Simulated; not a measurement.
A structure of (Ti,Al)(N,C) alloy cell Al12Ti4C9N7 (rock salt start) off equilibrium:

```xyz
32
Lattice="4.2573 -4.2573 -4.2588 4.2535 4.2546 4.2577 4.2562 -4.2556 4.2560" Properties=species:S:1:pos:R:3 pbc="T T T"
Al     6.3572    -6.3668    -0.0288
Ti     4.2243    -2.0843    -2.1743
Ti     4.2437    -4.2614     0.0572
Ti     6.3667    -2.0825     0.0584
Al     6.3835    -4.2542     2.1457
Al     8.5270    -2.1124     2.1410
Ti     2.1269    -2.1579     0.0249
Al     4.2242     0.0227     0.0235
Al     4.2430    -2.1114     2.1381
Al     6.3997     0.0105     2.1317
Al     6.3858    -2.1502     4.2552
Al     0.0236    -0.0044    -0.0021
Al     2.1106     0.0257     2.1380
Al     4.2377     2.0986     2.1370
Al     4.2226     0.0221     4.2224
Al     6.3730    -0.0347     6.3955
C      8.5037    -4.2695     2.1314
C      6.3800    -0.0415    -0.0059
C      6.4143    -2.1422     2.1067
N      4.3155    -4.2944    -2.1548
N      8.4918    -2.1148     4.2454
N      6.3871    -4.2647    -0.0535
C      4.2255     0.0264     2.1135
C      2.1396    -2.1190    -2.1363
C      6.4103     0.0048     4.2528
N      4.2713    -2.1470     0.0022
C      4.2715    -4.2896     2.1086
N      2.1619     2.0747     2.1059
N      4.2559     2.1498     4.2496
N      2.1436     0.0235     0.0243
C      2.1081    -2.1027     2.1148
C      4.2754    -2.1527     4.2906
```

Level of theory: PBE (plane waves to 420 eV, PAW). No spin–orbit coupling; the runs are not spin-polarised. Its k-point mesh 5×5×5, Fermi–Dirac width 0.05 eV.

What forces act on the atoms (eV/Å, in the order given), and what is the pressure?


```json
[
 {"atom": "Al1", "Fx": "0.170", "Fy": "-0.294", "Fz": "0.070"},
 {"atom": "Ti2", "Fx": "0.264", "Fy": "-0.091", "Fz": "-0.154"},
 {"atom": "Ti3", "Fx": "-0.055", "Fy": "-0.434", "Fz": "0.049"},
 {"atom": "Ti4", "Fx": "0.437", "Fy": "0.008", "Fz": "-0.103"},
 {"atom": "Al5", "Fx": "-0.034", "Fy": "0.052", "Fz": "-0.006"},
 {"atom": "Al6", "Fx": "-0.170", "Fy": "-0.011", "Fz": "-0.073"},
 {"atom": "Ti7", "Fx": "-0.372", "Fy": "0.107", "Fz": "0.039"},
 {"atom": "Al8", "Fx": "0.022", "Fy": "0.126", "Fz": "-0.054"},
 {"atom": "Al9", "Fx": "0.053", "Fy": "-0.014", "Fz": "0.251"},
 {"atom": "Al10", "Fx": "0.117", "Fy": "-0.206", "Fz": "-0.206"},
 {"atom": "Al11", "Fx": "0.260", "Fy": "-0.020", "Fz": "0.040"},
 {"atom": "Al12", "Fx": "0.040", "Fy": "-0.152", "Fz": "0.092"},
 {"atom": "Al13", "Fx": "-0.187", "Fy": "0.161", "Fz": "-0.183"},
 {"atom": "Al14", "Fx": "-0.060", "Fy": "0.198", "Fz": "-0.056"},
 {"atom": "Al15", "Fx": "0.152", "Fy": "-0.072", "Fz": "0.134"},
 {"atom": "Al16", "Fx": "0.173", "Fy": "-0.038", "Fz": "-0.169"},
 {"atom": "C17", "Fx": "0.078", "Fy": "0.420", "Fz": "0.053"},
 {"atom": "C18", "Fx": "-0.150", "Fy": "0.644", "Fz": "0.001"},
 {"atom": "C19", "Fx": "-0.188", "Fy": "0.049", "Fz": "0.396"},
 {"atom": "N20", "Fx": "-0.175", "Fy": "0.087", "Fz": "-0.071"},
 {"atom": "N21", "Fx": "0.162", "Fy": "-0.345", "Fz": "-0.050"},
 {"atom": "N22", "Fx": "-0.054", "Fy": "0.039", "Fz": "0.224"},
 {"atom": "C23", "Fx": "0.282", "Fy": "-0.355", "Fz": "0.081"},
 {"atom": "C24", "Fx": "-0.233", "Fy": "-0.119", "Fz": "0.080"},
 {"atom": "C25", "Fx": "-0.210", "Fy": "0.059", "Fz": "0.016"},
 {"atom": "N26", "Fx": "-0.297", "Fy": "0.072", "Fz": "-0.057"},
 {"atom": "C27", "Fx": "-0.012", "Fy": "0.193", "Fz": "0.401"},
 {"atom": "N28", "Fx": "-0.110", "Fy": "0.184", "Fz": "0.020"},
 {"atom": "N29", "Fx": "0.029", "Fy": "-0.149", "Fz": "-0.066"},
 {"atom": "N30", "Fx": "-0.006", "Fy": "-0.039", "Fz": "-0.109"},
 {"atom": "C31", "Fx": "0.326", "Fy": "-0.268", "Fz": "0.194"},
 {"atom": "C32", "Fx": "-0.253", "Fy": "0.206", "Fz": "-0.784"}
]
```

Pressure: -3.97 GPa.
